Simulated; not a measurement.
The parent structure is PtS2 in the CdI2 type structure (space group P-3m1, No. 164; a = 3.584 Å, c = 4.657 Å; layered, stacked along the Cartesian z axis).

The values are results of PBE-D3(BJ), no spin-orbit coupling, not measurements.

For the base:

- Volume per atom = 17.26 Å³

The change: a hydrostatic pressure of 7.5 GPa.

What does the calculation give for the volume per atom after the change?

The volume per atom falls by 1.677 Å³ to 15.59 Å³.

Load acts through the strain it causes; cell and atoms are relaxed under it. Stability against distortions was not tested. Competing high-pressure phases were not computed. All final runs are without spin polarisation.
